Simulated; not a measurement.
Input:

```xyz
2
Lattice="0.0358 2.1014 2.0997 2.1769 0.0124 2.1231 2.1951 2.1430 -0.0057" Properties=species:S:1:pos:R:3 pbc="T T T"
O      0.0000     0.0000     0.0000
Mg     2.2039     2.1284     2.1085
```

A single point on MgO with a change (strain tensor (xx, yy, zz, yz, xz, xy) = (+1.92, −0.53, −0.61, −0.69, +0.42, +1.27) %), its geometry relaxed with PBE.

Calculations: DFT with PBE, PAW potentials and a 420 eV plane-wave cutoff, with spin-orbit coupling, earlier PAW set. k-mesh 13×13×13 (Γ-centred); smearing 0.05 eV (Fermi–Dirac).

Problem. Predict the band gap, valence-band top at Γ, gap character and width of the top valence band.

Solution. 
- Band gap = 4.25 eV
- Valence-band top at Γ (three highest Kramers pairs, from the VBM) = 0.00, -0.15, -0.22 eV
- Gap character = direct at Γ
- Width of the top valence band = 1.80 eV

Single points use the geometry relaxed with PBE. No phonon test of stability was made. The cell was made from MgO in the rock salt structure (space group Fm-3m, No. 225) by this change: strain tensor (xx, yy, zz, yz, xz, xy) = (+1.92, −0.53, −0.61, −0.69, +0.42, +1.27) %.
